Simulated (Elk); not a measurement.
Elk run on RhCl3 (C2/m, 8 atoms in the cell): self-consistent single point

Level of theory: Elk with LDA (PW92), all-electron FP-LAPW, Elk's shipped species files, LAPW+lo basis.

The input file:

```
tasks
  0

xctype
  3

rgkmax
  7.5

gmaxvr
  14.0

nxoapwlo
  1

stype
  0

swidth
  0.0001

scale
  1.889726125

avec
    3.0002750000   -5.1965500000    0.0000000000
    3.0002750000    5.1965500000    0.0000000000
   -1.9598730000    0.0000000000    5.8831260000

sppath
  'species/'

atoms
  2   : nspecies
  'Rh.in'   : spfname
  2   : natoms; atposl, bfcmt below
  0.1666400000  0.8333600000  0.0000000000    0.0 0.0 0.0
  0.8333600000  0.1666400000  0.0000000000    0.0 0.0 0.0
  'Cl.in'   : spfname
  6   : natoms; atposl, bfcmt below
  0.9242200000  0.5728000000  0.2231700000    0.0 0.0 0.0
  0.0757800000  0.4272000000  0.7768300000    0.0 0.0 0.0
  0.4272000000  0.0757800000  0.7768300000    0.0 0.0 0.0
  0.5728000000  0.9242200000  0.2231700000    0.0 0.0 0.0
  0.7783100000  0.7783100000  0.7761800000    0.0 0.0 0.0
  0.2216900000  0.2216900000  0.2238200000    0.0 0.0 0.0

ngridk
  4 4 3
```

Output, abridged:

```
│ Elk code version 10.2.4 │

All units are atomic (Hartree, Bohr, etc.)

│ Ground-state run starting from atomic densities │

Lattice vectors :
   5.669698050      -9.820056295       0.000000000
   5.669698050       9.820056295       0.000000000
  -3.703623210       0.000000000       11.11749690

Unit cell volume      :    1237.972280
Brillouin zone volume :   0.2003681483

Muffin-tin inner radius fraction :   0.1000000000E-01

Nuclei treated as point charges

Species :    1 (Rh)
 parameters loaded from : Rh.in
 name : rhodium
 nuclear charge    :   -45.00000000
 electronic charge :    45.00000000
 atomic mass :    187585.2510
 muffin-tin radius :    2.377599592
 number of radial points in muffin-tin :    597
 atomic positions (lattice), magnetic fields (Cartesian) :
   1 :   0.16664000  0.33336000  0.00000000    0.00000000  0.00000000  0.00000000
   2 :  -0.16664000 -0.33336000  0.00000000    0.00000000  0.00000000  0.00000000

Species :    2 (Cl)
 parameters loaded from : Cl.in
 name : chlorine
 nuclear charge    :   -17.00000000
 electronic charge :    17.00000000
 atomic mass :    64626.86545
 muffin-tin radius :    2.011815039
 number of radial points in muffin-tin :    397
 atomic positions (lattice), magnetic fields (Cartesian) :
   1 :  -0.07578000  0.07280000  0.22317000    0.00000000  0.00000000  0.00000000
   2 :   0.07578000 -0.07280000 -0.22317000    0.00000000  0.00000000  0.00000000
   3 :   0.42720000 -0.42422000 -0.22317000    0.00000000  0.00000000  0.00000000
   4 :  -0.42720000  0.42422000  0.22317000    0.00000000  0.00000000  0.00000000
   5 :  -0.22169000  0.27831000 -0.22382000    0.00000000  0.00000000  0.00000000
   6 :   0.22169000 -0.27831000  0.22382000    0.00000000  0.00000000  0.00000000

Total number of atoms per unit cell :    8

Spin treatment :
 spin-unpolarised

Number of Bravais lattice symmetries :    4
Number of crystal symmetries         :    4
   [... lines left out ...]
Maximum |G| for potential and density :    14.00000000
 potential will be trimmed for |G| > 2 gkmax
Constant for pseudocharge density :    8
Radial integration step length :    4

G-vector grid sizes :     54    54    54
Number of G-vectors :    57355

Maximum angular momentum used for
 APW functions                      :    8
 outer part of muffin-tin           :    6
 inner part of muffin-tin           :    1

Total nuclear charge    :   -192.0000000
Total core charge       :    116.0000000
Total valence charge    :    76.00000000
Total excess charge     :    0.000000000
Total electronic charge :    192.0000000

Effective Wigner radius, rₛ :    1.154623416

Number of empty states         :   32
Total number of valence states :   70
Total number of core states    :  116

Total number of local-orbitals :   66

Exchange-correlation functional :      3     0     0
 Perdew-Wang/Ceperley-Alder, Phys. Rev. B 45, 13244 (1992)
 gradient requirement :    0
 local density approximation (LDA)

Smearing type :    0
 Gaussian
Smearing width :   0.1000000000E-03
Effective electronic temperature (K) :    31.57750248

Mixing type :    3
 Broyden mixing, J. Phys. A: Math. Gen. 17, L317 (1984)

Kohn-Sham potential initialised from atomic data
│ Self-consistent loop started │
│ Loop number : 1 │
 total energy                :     -12308.0621742
│ Loop number : 2 │
 total energy                :     -12309.4817697
RMS change in Kohn-Sham potential (target) :   0.2179613878     (  0.1000000000E-05)
Absolute change in total energy (target)   :    1.419595504     (  0.1000000000E-03)
│ Loop number : 3 │
 total energy                :     -12314.0401101
RMS change in Kohn-Sham potential (target) :   0.1748113973     (  0.1000000000E-05)
Absolute change in total energy (target)   :    4.913239232     (  0.1000000000E-03)
│ Loop number : 4 │
 total energy                :     -12317.0194651
RMS change in Kohn-Sham potential (target) :   0.1344056440     (  0.1000000000E-05)
Absolute change in total energy (target)   :    4.207664817     (  0.1000000000E-03)
│ Loop number : 5 │
 total energy                :     -12319.6547242
RMS change in Kohn-Sham potential (target) :   0.7526235752E-01 (  0.1000000000E-05)
Absolute change in total energy (target)   :    3.687175284     (  0.1000000000E-03)
   [... lines left out ...]
Absolute change in total energy (target)   :   0.8977457186E-02 (  0.1000000000E-03)
│ Loop number : 14 │
 total energy                :     -12322.7950288
RMS change in Kohn-Sham potential (target) :   0.4277291975E-06 (  0.1000000000E-05)
Absolute change in total energy (target)   :   0.2555799805E-02 (  0.1000000000E-03)
│ Loop number : 15 │
 total energy                :     -12322.7950607
RMS change in Kohn-Sham potential (target) :   0.2026541031E-06 (  0.1000000000E-05)
Absolute change in total energy (target)   :   0.6708558376E-03 (  0.1000000000E-03)
│ Loop number : 16 │
 total energy                :     -12322.7950846
RMS change in Kohn-Sham potential (target) :   0.3673594564E-07 (  0.1000000000E-05)
Absolute change in total energy (target)   :   0.1916540823E-03 (  0.1000000000E-03)
│ Loop number : 17 │
 total energy                :     -12322.7950876
RMS change in Kohn-Sham potential (target) :   0.9517706037E-08 (  0.1000000000E-05)
Absolute change in total energy (target)   :   0.5090559171E-04 (  0.1000000000E-03)
Convergence targets achieved

│ Loop number : 18 │

Energies :
 Fermi                       :     0.906866055095E-01
 sum of eigenvalues          :     -7288.56634116
 electron kinetic            :      12735.8920592
 core electron kinetic       :      12315.8299493
 Coulomb                     :     -24629.0315715
 Coulomb potential           :     -19455.4387232
 nuclear-nuclear             :     -952.303104877
 electron-nuclear            :     -27898.0182100
 Hartree                     :      4221.28974341
 Madelung                    :     -14901.3122099
 xc potential                :     -569.019677195
 exchange                    :     -413.143851353
 correlation                 :     -16.5117234024
 total energy                :     -12322.7950870

Density of states at Fermi energy :   0.8477842136E-05
 (states/Hartree/unit cell)

Estimated indirect band gap :   0.5086286215E-01
 from k-point      7 to k-point     16
Estimated direct band gap   :   0.5409759808E-01
 at k-point      7

Charges :
 core                        :    116.0000000
 valence                     :    76.00000000
 interstitial                :    14.87695675
 muffin-tins (core leakage)
  species :    1 (Rh)
   atom    1                 :    43.42286817     (  0.9029940529E-07)
   atom    2                 :    43.42286817     (  0.9029940529E-07)
  species :    2 (Cl)
   atom    1                 :    15.04631433     (  0.6340193455E-04)
   atom    2                 :    15.04631433     (  0.6340193455E-04)
   atom    3                 :    15.04631433     (  0.6340193455E-04)
   atom    4                 :    15.04631433     (  0.6340193455E-04)
   atom    5                 :    15.04602480     (  0.6340035542E-04)
   atom    6                 :    15.04602480     (  0.6340035542E-04)
 total in muffin-tins        :    177.1230432
 total calculated charge     :    191.9843983
 total charge                :    192.0000000
 error                       :   0.1560165621E-01

│ Self-consistent loop stopped │
```

The run converged in 18 iterations. The count includes the last loop, which Elk runs after its targets are met.

The starting cell comes from a database of computed structures (which also holds hypothetical and non-ambient phases and stackings), without a prior relaxation at this level. Values depend on the basis (sphere radii, cutoffs, local orbitals), which need not be converged.

Cost on one core of a shared machine: roughly 7 min.
